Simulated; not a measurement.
A structure of (CdSe)11/(HgTe)9 zinc blende (110) superlattice on HgTe (CdSe held in this type, which need not be the stable form) (the substrate's cell is 0.1 % off cubic on its mesh, so the two in-plane strains differ) off equilibrium:

```xyz
40
Lattice="4.7048 0.0000 0.0000 0.0000 6.6462 0.0000 0.0000 0.0000 44.0756" Properties=species:S:1:pos:R:3 pbc="T T T"
Cd     0.0000     0.0000     0.0000
Se     2.3524     1.6615     0.0000
Cd     2.3524     3.3231     2.0822
Se     0.0000     4.9846     2.0822
Cd     0.0000     0.0000     4.1644
Se     2.3524     1.6615     4.1644
Cd     2.3524     3.3231     6.2466
Se     0.0000     4.9846     6.2466
Cd     0.0000     0.0000     8.3287
Se     2.3524     1.6615     8.3287
Cd     2.3524     3.3231    10.4109
Se     0.0000     4.9846    10.4109
Cd     0.0000     0.0000    12.4931
Se     2.3524     1.6615    12.4931
Cd     2.3524     3.3231    14.5753
Se     0.0000     4.9846    14.5753
Cd     0.0000     0.0000    16.6575
Se     2.3524     1.6615    16.6575
Cd     2.3524     3.3231    18.7397
Se     0.0000     4.9846    18.7397
Cd     0.0000     0.0000    20.8219
Se     2.3524     1.6615    20.8219
Hg     2.3524     3.3231    23.0391
Te     0.0000     4.9846    23.0391
Hg     0.0000     0.0000    25.3915
Te     2.3524     1.6615    25.3915
Hg     2.3524     3.3231    27.7439
Te     0.0000     4.9846    27.7439
Hg     0.0000     0.0000    30.0963
Te     2.3524     1.6615    30.0963
Hg     2.3524     3.3231    32.4487
Te     0.0000     4.9846    32.4487
Hg     0.0000     0.0000    34.8011
Te     2.3524     1.6615    34.8011
Hg     2.3524     3.3231    37.1535
Te     0.0000     4.9846    37.1535
Hg     0.0000     0.0000    39.5059
Te     2.3524     1.6615    39.5059
Hg     2.3524     3.3231    41.8583
Te     0.0000     4.9846    41.8583
```

Method: PBE (plane waves to 420 eV, PAW). No spin–orbit coupling. Its k-point mesh 7×5×1, Fermi–Dirac width 0.01 eV.

What forces act on the atoms (eV/Å, in the order given), and what is the pressure?


```json
[
 {"atom": "Cd1", "Fx": "0.000", "Fy": "0.614", "Fz": "0.295"},
 {"atom": "Se2", "Fx": "0.000", "Fy": "-0.297", "Fz": "-0.249"},
 {"atom": "Cd3", "Fx": "0.000", "Fy": "0.332", "Fz": "-0.010"},
 {"atom": "Se4", "Fx": "0.000", "Fy": "-0.341", "Fz": "-0.022"},
 {"atom": "Cd5", "Fx": "0.000", "Fy": "0.329", "Fz": "0.013"},
 {"atom": "Se6", "Fx": "0.000", "Fy": "-0.331", "Fz": "-0.021"},
 {"atom": "Cd7", "Fx": "0.000", "Fy": "0.328", "Fz": "0.010"},
 {"atom": "Se8", "Fx": "0.000", "Fy": "-0.325", "Fz": "-0.010"},
 {"atom": "Cd9", "Fx": "0.000", "Fy": "0.326", "Fz": "0.004"},
 {"atom": "Se10", "Fx": "0.000", "Fy": "-0.324", "Fz": "-0.005"},
 {"atom": "Cd11", "Fx": "0.000", "Fy": "0.326", "Fz": "0.000"},
 {"atom": "Se12", "Fx": "0.000", "Fy": "-0.323", "Fz": "0.000"},
 {"atom": "Cd13", "Fx": "0.000", "Fy": "0.326", "Fz": "-0.004"},
 {"atom": "Se14", "Fx": "0.000", "Fy": "-0.324", "Fz": "0.005"},
 {"atom": "Cd15", "Fx": "0.000", "Fy": "0.328", "Fz": "-0.010"},
 {"atom": "Se16", "Fx": "0.000", "Fy": "-0.325", "Fz": "0.010"},
 {"atom": "Cd17", "Fx": "0.000", "Fy": "0.329", "Fz": "-0.013"},
 {"atom": "Se18", "Fx": "0.000", "Fy": "-0.331", "Fz": "0.021"},
 {"atom": "Cd19", "Fx": "0.000", "Fy": "0.332", "Fz": "0.010"},
 {"atom": "Se20", "Fx": "0.000", "Fy": "-0.341", "Fz": "0.022"},
 {"atom": "Cd21", "Fx": "0.000", "Fy": "0.614", "Fz": "-0.295"},
 {"atom": "Se22", "Fx": "0.000", "Fy": "-0.297", "Fz": "0.249"},
 {"atom": "Hg23", "Fx": "0.000", "Fy": "-0.165", "Fz": "-0.165"},
 {"atom": "Te24", "Fx": "0.000", "Fy": "-0.149", "Fz": "0.383"},
 {"atom": "Hg25", "Fx": "0.000", "Fy": "-0.013", "Fz": "-0.010"},
 {"atom": "Te26", "Fx": "0.000", "Fy": "0.016", "Fz": "0.010"},
 {"atom": "Hg27", "Fx": "0.000", "Fy": "-0.008", "Fz": "-0.016"},
 {"atom": "Te28", "Fx": "0.000", "Fy": "0.012", "Fz": "0.018"},
 {"atom": "Hg29", "Fx": "0.000", "Fy": "-0.012", "Fz": "-0.009"},
 {"atom": "Te30", "Fx": "0.000", "Fy": "0.007", "Fz": "0.007"},
 {"atom": "Hg31", "Fx": "0.000", "Fy": "-0.010", "Fz": "0.000"},
 {"atom": "Te32", "Fx": "0.000", "Fy": "0.007", "Fz": "0.000"},
 {"atom": "Hg33", "Fx": "0.000", "Fy": "-0.012", "Fz": "0.009"},
 {"atom": "Te34", "Fx": "0.000", "Fy": "0.007", "Fz": "-0.007"},
 {"atom": "Hg35", "Fx": "0.000", "Fy": "-0.008", "Fz": "0.016"},
 {"atom": "Te36", "Fx": "0.000", "Fy": "0.012", "Fz": "-0.018"},
 {"atom": "Hg37", "Fx": "0.000", "Fy": "-0.013", "Fz": "0.010"},
 {"atom": "Te38", "Fx": "0.000", "Fy": "0.016", "Fz": "-0.010"},
 {"atom": "Hg39", "Fx": "0.000", "Fy": "-0.165", "Fz": "0.165"},
 {"atom": "Te40", "Fx": "0.000", "Fy": "-0.149", "Fz": "-0.383"}
]
```

Pressure: -1.37 GPa.
